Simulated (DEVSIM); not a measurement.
Structure: abrupt CdTe p-n junction, at 300 K.

```csv
layer (left to right),material,thickness (μm),Nd (cm⁻³),Na (cm⁻³),τn (s),τp (s)
1,CdTe,0.150,-,3.2e18,7.9e-10,7.9e-10
2,CdTe,15.0,1.4e15,-,7.9e-10,7.9e-10
```

Left contact: ohmic. Right contact: ohmic. Voltage is applied to the left contact. Recombination: SRH at mid-gap, radiative, Auger. Mobility is constant in doping.

This is a model device: material constants are rounded textbook-type values typed into the input, and sizes, dopings and lifetimes were drawn at random. Values at 300 K.

```tsv
parameter	CdTe
gap (eV)	1.5
affinity (eV)	4.28
permittivity	10.2
Nc (cm⁻³)	8e17
Nv (cm⁻³)	1.8e19
μn (cm²/Vs)	1000
μp (cm²/Vs)	80
B (cm³/s)	1e-10
Cn (cm⁶/s)	1e-30
Cp (cm⁶/s)	1e-30
```

Model (solved in DEVSIM): 1D drift-diffusion, Boltzmann statistics, complete ionisation; no tunnelling, impact ionisation, image-force lowering or self-heating.

Task: Tabulate band edges, carrier densities and field at zero bias.

Result: Energies count from the Fermi level of the right contact; mesh points crowd at the junctions.

| x (μm) | Ec (eV) | Ev (eV) | n (cm⁻³) | p (cm⁻³) | field (V/cm) |
|---|---|---|---|---|---|
| 0.000 | 1.455 | -0.045 | < 1e2 | 3.2e18 | ≈ 0 |
| 0.01981 | 1.455 | -0.045 | < 1e2 | 3.2e18 | ≈ 0 |
| 0.05051 | 1.455 | -0.045 | < 1e2 | 3.2e18 | ≈ 0 |
| 0.09183 | 1.455 | -0.045 | < 1e2 | 3.2e18 | ≈ 0 |
| 0.1330 | 1.455 | -0.045 | < 1e2 | 3.2e18 | -60 |
| 0.1510 | 1.419 | -0.081 | < 1e2 | 7.8e17 | -89000 |
| 0.1740 | 1.323 | -0.176 | < 1e2 | 2.0e16 | -27000 |
| 0.2436 | 1.161 | -0.339 | < 1e2 | 3.6e13 | -22000 |
| 0.3516 | 0.938 | -0.562 | 140 | 6.5e9 | -19000 |
| 0.5587 | 0.592 | -0.908 | 9.1e7 | 10000 | -14000 |
| 0.9558 | 0.226 | -1.274 | 1.3e14 | < 1e2 | -4400 |
| 2.076 | 0.164 | -1.336 | 1.4e15 | < 1e2 | ≈ 0 |
| 3.866 | 0.164 | -1.336 | 1.4e15 | < 1e2 | ≈ 0 |
| 7.297 | 0.164 | -1.336 | 1.4e15 | < 1e2 | ≈ 0 |
| 11.70 | 0.164 | -1.336 | 1.4e15 | < 1e2 | ≈ 0 |
| 13.36 | 0.164 | -1.336 | 1.4e15 | < 1e2 | ≈ 0 |
| 14.23 | 0.164 | -1.336 | 1.4e15 | < 1e2 | ≈ 0 |
| 14.68 | 0.164 | -1.336 | 1.4e15 | < 1e2 | ≈ 0 |
| 14.97 | 0.164 | -1.336 | 1.4e15 | < 1e2 | ≈ 0 |
| 15.07 | 0.164 | -1.336 | 1.4e15 | < 1e2 | ≈ 0 |
| 15.12 | 0.164 | -1.336 | 1.4e15 | < 1e2 | ≈ 0 |
| 15.15 | 0.164 | -1.336 | 1.4e15 | < 1e2 | ≈ 0 |
